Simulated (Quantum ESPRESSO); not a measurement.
**Quantum ESPRESSO run on SiP2O7 (P2_1/c, 20 atoms in the cell): self-consistent single point**

Method: PBEsol, GBRV 1.5 ultrasoft (PBESOL) pseudopotentials (plane waves; Quantum ESPRESSO 7.5).

The input file:

```fortran
&CONTROL
   calculation = 'scf',
   prefix = 'run',
   outdir = './work',
   pseudo_dir = './',
   tprnfor = .true.,
   tstress = .true.,
/
&SYSTEM
   ibrav = -12,
   celldm(1) = 8.211162368,
   celldm(2) = 1.66515157094,
   celldm(3) = 1.46267337201,
   celldm(5) = -0.23662106984,
   nat = 20,
   ntyp = 3,
   ecutwfc = 40,
   ecutrho = 200,
   occupations = 'smearing',
   smearing = 'fermi-dirac',
   degauss = 0.0036749,
/
&ELECTRONS
   conv_thr = 1.0d-8,
/
ATOMIC_SPECIES
Si    28.0850  si_pbesol_v1.uspp.F.UPF
P     30.9738  p_pbesol_v1.5.uspp.F.UPF
O     15.9990  o_pbesol_v1.2.uspp.F.UPF
ATOMIC_POSITIONS {crystal}
Si    0.500000000    0.000000000    0.000000000
Si    0.500000000    0.500000000    0.500000000
P     0.112480000    0.111520000    0.316680000
P     0.887520000    0.888480000    0.683320000
P     0.887520000    0.611520000    0.183320000
P     0.112480000    0.388480000    0.816680000
O     0.349820000    0.989370000    0.236850000
O     0.650180000    0.010630000    0.763150000
O     0.650180000    0.489370000    0.263150000
O     0.349820000    0.510630000    0.736850000
O     0.263650000    0.292000000    0.408490000
O     0.736350000    0.708000000    0.591510000
O     0.736350000    0.792000000    0.091510000
O     0.263650000    0.208000000    0.908490000
O     0.809650000    0.142480000    0.139640000
O     0.190350000    0.857520000    0.860360000
O     0.190350000    0.642480000    0.360360000
O     0.809650000    0.357520000    0.639640000
O     0.000000000    0.000000000    0.500000000
O     0.000000000    0.500000000    0.000000000
K_POINTS {automatic}
4 3 3  0 0 0
```

The program printed (abridged):

```
     G-vector sticks info
     --------------------
     sticks:   dense  smooth     PW     G-vecs:    dense   smooth      PW
     Sum        1785    1427    405                62545    44793    6811

     bravais-lattice index     =          -12
     lattice parameter (alat)  =       8.2112  a.u.
     unit-cell volume          =    1310.0970 (a.u.)^3
     number of atoms/cell      =           20
     number of atomic types    =            3
     number of electrons       =       112.00
     number of Kohn-Sham states=           67
     kinetic-energy cutoff     =      40.0000  Ry
     charge density cutoff     =     200.0000  Ry
     scf convergence threshold =      1.0E-08
     mixing beta               =       0.7000
     number of iterations used =            8  plain     mixing
     Exchange-correlation= SLA  PW   PSX  PSC
                           (   1   4  10   8   0   0   0)

     crystal axes: (cart. coord. in units of alat)
               a(1) = (   1.000000   0.000000   0.000000 )
               a(2) = (   0.000000   1.665152   0.000000 )
               a(3) = (  -0.346099   0.000000   1.421136 )

     reciprocal axes: (cart. coord. in units 2 pi/alat)
               b(1) = (  1.000000 -0.000000  0.243537 )
               b(2) = (  0.000000  0.600546 -0.000000 )
               b(3) = (  0.000000  0.000000  0.703662 )

     ./si_pbesol_v1.uspp.F.UPF
     Pseudo is Ultrasoft + core correction, Zval =  4.0
     Using radial grid of  899 points,  6 beta functions with:
     Q(r) pseudized with  8 coefficients,  rinner =    0.900   0.900   0.900
                                                       0.900   0.900

     ./p_pbesol_v1.5.uspp.F.UPF
     Pseudo is Ultrasoft + core correction, Zval =  5.0
     Using radial grid of  903 points,  6 beta functions with:
     Q(r) pseudized with  8 coefficients,  rinner =    1.300   1.300   1.300
   [... lines left out ...]
        k(    2) = (   0.0000000   0.0000000   0.2345541), wk =   0.1111111
        k(    3) = (   0.0000000   0.2001820   0.0000000), wk =   0.1111111
        k(    4) = (   0.0000000   0.2001820   0.2345541), wk =   0.2222222
        k(    5) = (   0.2500000   0.0000000   0.0608843), wk =   0.1111111
        k(    6) = (   0.2500000   0.0000000   0.2954383), wk =   0.1111111
        k(    7) = (   0.2500000   0.0000000  -0.1736698), wk =   0.1111111
        k(    8) = (   0.2500000   0.2001820   0.0608843), wk =   0.2222222
        k(    9) = (   0.2500000   0.2001820   0.2954383), wk =   0.2222222
        k(   10) = (   0.2500000   0.2001820  -0.1736698), wk =   0.2222222
        k(   11) = (  -0.5000000   0.0000000  -0.1217685), wk =   0.0555556
        k(   12) = (  -0.5000000   0.0000000   0.1127856), wk =   0.1111111
        k(   13) = (  -0.5000000   0.2001820  -0.1217685), wk =   0.1111111
        k(   14) = (  -0.5000000   0.2001820   0.1127856), wk =   0.2222222

     Dense  grid:    62545 G-vectors     FFT dimensions: (  40,  64,  60)

     Smooth grid:    44793 G-vectors     FFT dimensions: (  36,  60,  50)

     Initial potential from superposition of free atoms

     starting charge     111.9981, renormalised to     112.0000
     Self-consistent Calculation

     iteration #  1     ecut=    40.00 Ry     beta= 0.70
     Davidson diagonalization with overlap
     ethr =  1.00E-02,  avg # of iterations =  3.0

     total energy              =    -531.72217113 Ry
     estimated scf accuracy    <       4.37012931 Ry

     iteration #  2     ecut=    40.00 Ry     beta= 0.70
     Davidson diagonalization with overlap
     ethr =  3.90E-03,  avg # of iterations =  2.5

     total energy              =    -533.14301967 Ry
     estimated scf accuracy    <       2.73782574 Ry

     iteration #  3     ecut=    40.00 Ry     beta= 0.70
     Davidson diagonalization with overlap
     ethr =  2.44E-03,  avg # of iterations =  2.0

     total energy              =    -533.57138009 Ry
     estimated scf accuracy    <       0.05302797 Ry

   [... 6 blocks of this kind left out ...]

     iteration # 10     ecut=    40.00 Ry     beta= 0.70
     Davidson diagonalization with overlap
     ethr =  1.03E-10,  avg # of iterations =  2.2

     total energy              =    -533.59272681 Ry
     estimated scf accuracy    <       0.00000003 Ry

     iteration # 11     ecut=    40.00 Ry     beta= 0.70
     Davidson diagonalization with overlap
     ethr =  2.34E-11,  avg # of iterations =  2.0
     End of self-consistent calculation

          k = 0.0000 0.0000 0.0000 (  5589 PWs)   bands (ev):

   -15.8961 -15.2810 -14.3581 -14.3413 -13.4471 -13.3057 -12.6012 -12.4121
   -12.3603 -12.3214 -12.1787 -11.9483 -11.8829 -11.8167  -5.1344  -5.1256
    -5.0573  -3.4253  -2.0400  -1.7351  -1.3625  -1.1784  -1.1554  -0.9016
    -0.6621   0.0797   0.6087   0.6161   1.3382   1.4759   1.6251   1.7102
     2.0173   2.1595   2.3534   2.6025   2.6324   2.8879   3.2783   3.4808
     3.5594   3.6485   3.9097   4.0251   4.2441   4.3909   4.6126   4.7982
     4.8286   4.8958   5.0134   5.0972   5.1538   5.3097   5.4591   6.0740
    11.0569  13.4823  13.9396  14.0129  14.3065  14.7604  14.9067  14.9822
    15.0801  15.2641  15.6698

          k = 0.0000 0.0000 0.2346 (  5596 PWs)   bands (ev):

   -15.7016 -15.3149 -14.7090 -14.5577 -13.1735 -12.9180 -12.8345 -12.4566
   -12.3237 -12.2957 -12.1238 -11.9494 -11.8858 -11.8292  -5.8165  -5.5712
    -3.8822  -2.9691  -2.1781  -1.8073  -1.7052  -1.3750  -0.9753  -0.8627
    -0.3681   0.0590   0.2069   0.2561   1.2111   1.3658   1.6730   1.7541
     2.1919   2.3202   2.4370   2.8447   2.8930   3.0523   3.2368   3.3233
     3.3314   3.7161   3.8224   4.1850   4.2384   4.3350   4.5205   4.5718
     4.7110   4.7898   5.0379   5.1454   5.1643   5.3362   5.6864   5.9963
    11.8869  13.3980  13.4703  13.8479  14.2857  14.5780  14.6536  14.7734
    15.0450  15.4783  15.4910

   [... 12 blocks of this kind left out ...]

     the Fermi energy is     8.2047 ev

!    total energy              =    -533.59272681 Ry
     estimated scf accuracy    <          1.6E-09 Ry
     smearing contrib. (-TS)   =       0.00000000 Ry
     internal energy E=F+TS    =    -533.59272681 Ry

     The total energy is F=E-TS. E is the sum of the following terms:
     one-electron contribution =    -141.08734756 Ry
     hartree contribution      =     141.00749027 Ry
     xc contribution           =    -135.58086173 Ry
     ewald contribution        =    -397.93200779 Ry

     convergence has been achieved in  11 iterations

     Forces acting on atoms (cartesian axes, Ry/au):

   [... lines left out ...]
     atom    8 type  3   force =    -0.00103140    0.00095862    0.00346259
     atom    9 type  3   force =    -0.00103140   -0.00095862    0.00346259
     atom   10 type  3   force =     0.00103140    0.00095862   -0.00346259
     atom   11 type  3   force =     0.00161090    0.00483778    0.00151436
     atom   12 type  3   force =    -0.00161090   -0.00483778   -0.00151436
     atom   13 type  3   force =    -0.00161090    0.00483778   -0.00151436
     atom   14 type  3   force =     0.00161090   -0.00483778    0.00151436
     atom   15 type  3   force =    -0.00246513   -0.00103427   -0.00227469
     atom   16 type  3   force =     0.00246513    0.00103427    0.00227469
     atom   17 type  3   force =     0.00246513   -0.00103427    0.00227469
     atom   18 type  3   force =    -0.00246513    0.00103427   -0.00227469
     atom   19 type  3   force =     0.00000000    0.00000000   -0.00000000
     atom   20 type  3   force =     0.00000000    0.00000000    0.00000000

     Total force =     0.016709     Total SCF correction =     0.000051

          total   stress  (Ry/bohr**3)                   (kbar)     P=      -34.17
  -0.00024759   0.00000000   0.00000561          -36.42        0.00        0.82
   0.00000000  -0.00021400   0.00000000            0.00      -31.48        0.00
   0.00000561   0.00000000  -0.00023519            0.82        0.00      -34.60

   JOB DONE.
```

The run converged in 11 iterations.

The starting cell comes from a database of computed structures (which also holds hypothetical and non-ambient phases and stackings), without a prior relaxation at this level. With a pressure of about -3 GPa the cell is away from its equilibrium volume at this level.

Cost on one core of a shared machine: roughly 2 min.
